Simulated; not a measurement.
# Several settings converged on the (111) slab of K2Te (cut from a parent of space group no. 225; 6 atoms in the cell)

```
CELL_PARAMETERS angstrom
      5.75689     0.00000     0.00000
      2.87844     4.98561     0.00000
      0.00000     0.00000    21.05070
ATOMIC_POSITIONS crystal
  K  0.66667 0.66667 0.44418
  K  0.00000 0.00000 0.33253
  K  0.00000 0.00000 0.66747
  K  0.33333 0.33333 0.55582
  Te 0.33333 0.33333 0.38835
  Te 0.66667 0.66667 0.61165
```

Base method: LDA (PW92), default PAW files made with PBE (plane waves).

Base settings: basis.ecutwfc = 420 eV; kpoints.mp_grid.grid = 5 5 1; hamiltonian.xc = lda; hamiltonian.pseudopotentials = {kind: paw} (the program's default PAW files); scf.occupations.method = fermi_dirac; scf.occupations.width = 0.05 eV.

The count of work is k-points × plane waves × bands × iterations; it is no time. 

**The k-point mesh**

Only quantities that move along the ladder and can be compared are tabulated.

```csv
kpoints.mp_grid.grid,free energy less the last step's (meV/atom),largest difference of a force vector from the last step's (eV/Å),count of work / last
2 2 1,27.62,0.019,0.095
3 3 1,1.81,0.004,0.14
4 4 1,0.23,0.001,0.19
5 5 1,0.03,0.000,0.24
6 6 1,0.01,0.000,0.33
7 7 1,0.00,0.000,0.38
8 8 1,0.00,0.000,0.48
9 9 1,0.00,0.000,0.57
11 11 1,0.00,0.000,0.76
13 13 1,0.00,0.000,1.0
```

Coarsest kpoints.mp_grid.grid that holds the forces within 0.01 eV/Å of the last step, with all finer ones: 3 3 1, at 0.14 of the last step's count of work; the step before is off by 0.019 eV/Å.

Coarsest kpoints.mp_grid.grid that holds the free energy within 5 meV/atom of the last step, with all finer ones: 3 3 1, at 0.14 of the last step's count of work; the step before is off by 28 meV/atom.

**The depth of the slab**

On a (111) slab of K2Te (cut from a parent of space group no. 225; 3 atoms in the cell), and deeper slabs.

The mesh stays at the base's, so the ladder's end is converged at best in this setting alone.

Only quantities that move along the ladder and can be compared are tabulated.

| atoms | gap on the mesh (eV) | count of work / last |
|---|---|---|
| 3 | 1.893 | 0.052 |
| 6 | 1.940 | 0.15 |
| 9 | 1.937 | 0.28 |
| 12 | 1.946 | 0.51 |
| 15 | 1.949 | 0.73 |
| 18 | 1.950 | 1.0 |

Smallest size that holds the gap on the mesh within 0.02 eV of the last step, with all finer ones: 6, at 0.15 of the last step's count of work; the step before is off by 0.057 eV.

On the base run: the starting cell comes from a database of computed structures (which also holds hypothetical and non-ambient phases and stackings), without a prior relaxation at this level. The slab is cut from that crystal, and its faces are unrelaxed. Its lattice was rescaled by up to half a per cent. Spin-orbit coupling is off. Spin polarisation is off, though cut faces can carry moments; a gap of a slab can lie between surface states.

Keys are those of the program.
